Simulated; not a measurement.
# What Ta interstitial (started 2.01 Å from the nearest host atom) does to TaS2

Start from a 12-atom supercell of TaS₂ in the CdI2 type structure (space group P-3m1, No. 164; a = 3.3288 Å, c = 5.7855 Å; layered, stacked along the Cartesian z axis) at its relaxed geometry.

One thing is altered: one Ta atom is added in an open site, starting 2.01 Å from the nearest host atom, atoms relaxed at fixed cell, starting from a slightly rattled geometry.

Computed with PBE-D3(BJ), no SOC. Settings: 7×7×7 k-points, 0.05 eV Fermi–Dirac smearing.

The largest displacement of a host atom from its site in the perfect cell amounts to 0.49 Å and the final site of the added atom comes out as 4 S at 2.25–2.32 Å (tetrahedral).

In so small a cell the defect repeats every few ångströms: this is an ordered compound, not a dilute defect. All final runs are without spin polarisation. An odd electron count without spin: Ta5S8 and TaS2. The defect cell is not spin-polarised.
